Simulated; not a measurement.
Formation energy of the bound charge states of Ag interstitial in monoclinic ZrO2 (start: void with 2O nearest, no. 2; 96-site cell, 2×2×2 shifted sampling) against the Fermi level, O-rich (Δμ(Ag) = -0.14 eV, bounded by Ag2O (Pn-3m); only phases computed here count, gases as isolated molecules at 0 K). The numbers are results of PBE, PAW (plane waves to 420 eV), not measurements.

Set-up: 96-site cell; 2×2×2 shifted k-points; charged states image-corrected; finite-size errors of tenths of an eV; flagged in the runs: a host whose relaxation on this sampling wasn't shown to rest, a strain field that reaches the edge of the cell.

| E_F − E_VBM (eV) | q = +1 | q = 0 |
|---|---|---|
| 0.00 | 2.40 | 5.80 |
| 0.42 | 2.83 | 5.80 |
| 0.85 | 3.25 | 5.80 |
| 1.27 | 3.68 | 5.80 |
| 1.70 | 4.10 | 5.80 |
| 2.12 | 4.53 | 5.80 |
| 2.55 | 4.95 | 5.80 |
| 2.98 | 5.38 | 5.80 |
| 3.40 | 5.80 | 5.80 |

q = +1 is lowest until the two lines meet at about 3.40 eV, the (+1/0) level. It lies inside the host's computed gap of 3.65 eV, so q = 0 is lowest from there up to the conduction band.
